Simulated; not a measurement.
Functionals compared on the (111) surface of rock-salt HfC in its 1x1 cell (cut with top plane C, bottom plane C), outermost plane spacing 1.34 Å in the ideal cut (one of several cuts of this face), with 1 C a cell over the bulk's ratio, in the program (plane waves, PAW). The structure was relaxed with PBE; the other rows are single points on it. Cutoff 420 eV (500 eV for r2SCAN).

Model: 9-atom slab, C5Hf4, 10.7 Å thick at the start, 13x13x1 mesh, Fermi-Dirac 0.1 eV, dipole correction, all atoms relaxed; symmetry of the start imposed; no spin, no spin-orbit, no U. These notes are the PBE run's.

```csv
functional,work function of the top face (eV),rough cost of the single point
PBE,6.84,–
LDA,7.10,roughly 22 core-seconds
PBEsol,6.90,very roughly 25 core-seconds
RPBE,6.74,about 25 core-seconds (a rough figure)
r2SCAN,7.00,roughly 40 core-seconds
```

The program is a quantum-chemistry and plane-wave code.
